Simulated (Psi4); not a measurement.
Psi4 1.11, PBE0/cc-pvdz: Cc1csc(-c2sc(-c3sccc3F)cc2C)c1, 29 atoms. The geometry is a generated start, not checked to be a minimum at this level.

```json
{
 "task": "energy",
 "method": "pbe0",
 "basis": "cc-pvdz",
 "scf_type": "df (default)",
 "guess": "auto, which took SAD (default)",
 "diis_max_vecs": "10 (default)",
 "scf_initial_accelerator": "adiis (default)",
 "e_convergence": "1e-06 (default)",
 "d_convergence": "1e-06 (default)",
 "dft_radial_points": "75 (default)",
 "dft_spherical_points": "302 (default)",
 "basis_functions": "319",
 "grid_points": "599171"
}
```

On 4 threads. Build: conda-forge: OpenMP (LLVM), MKL, Libint2. One run each, on a shared machine, so no times are given.

Values of memory tried: 8 GB, 4 GB, 2 GB, 1 GB, 0.5 GB, 0.3 GB.

How low can the memory setting go, and what changes on the way?

It runs down to 0.3 GB, the lowest tried, with the same result. At 8 GB: SCF: fitted integrals in core. From 1 GB down: SCF: fitted integrals on disk.

```csv
memory,path,peak memory
8 GB,SCF: fitted integrals in core,4.5 GiB
4 GB,SCF: fitted integrals in core,3.0 GiB
2 GB,SCF: fitted integrals in core,2.0 GiB
1 GB,SCF: fitted integrals on disk,1.2 GiB
0.5 GB,SCF: fitted integrals on disk,0.96 GiB
0.3 GB,SCF: fitted integrals on disk,0.83 GiB
```

Peak memory is the kernel's count for the largest process, libraries included and scratch files not. The peak passes the setting at 2 GB, 1 GB, 0.5 GB, 0.3 GB: it is no hard cap.
